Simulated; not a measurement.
An input (PBE (PAW; 420 eV plane waves; without spin-orbit coupling), earlier PAW set):

Input:
```yaml
crystal:
  lattice:
    - [0, 2.1663572481, 2.1663572481]
    - [2.148376483, 0, 2.1663572481]
    - [2.148376483, 2.1663572481, 0]
  atoms:
    - { symbol: C, position: [0, 0, 0] }
    - { symbol: Ti, position: [0.5, 0.5, 0.5] }
basis: { ecutwfc: 420, ecutrho_ratio: 4, xc_grid: 2, fft_grid_basis: typed }
kpoints: { mp_grid: { grid: [23, 23, 23] } }
hamiltonian:
  xc: pbe
  dispersion: none
  pseudopotentials: { paw: { folder: ./paw }, kind: paw }
scf: { occupations: { method: fermi_dirac, width: 0.1 }, convergence: { dr2_threshold: 0.0000000002 } }
relax: { f_tol: 0.005, max_steps: 50 }
output: { forces: true, stress: true }
checkpoint: { write: state.ck, write_every: 1000 }
```

Task: Which symmetry and how many k-points will the program report, and about how many plane waves at Γ?

Result: Space group I4/mmm (ITA 139) with 16 operations, k-points 936 of 12167, and 403 plane waves at Γ.

Task: And the final pressure?

Result: 2.16 GPa (compression positive).

The cells carry an imposed strain or load. No phonon test of stability was made. All final runs are without spin polarisation. The cell was made from TiC in the rock salt structure (space group Fm-3m, No. 225) by this change: uniaxial strain ε_xx = −0.83 %.
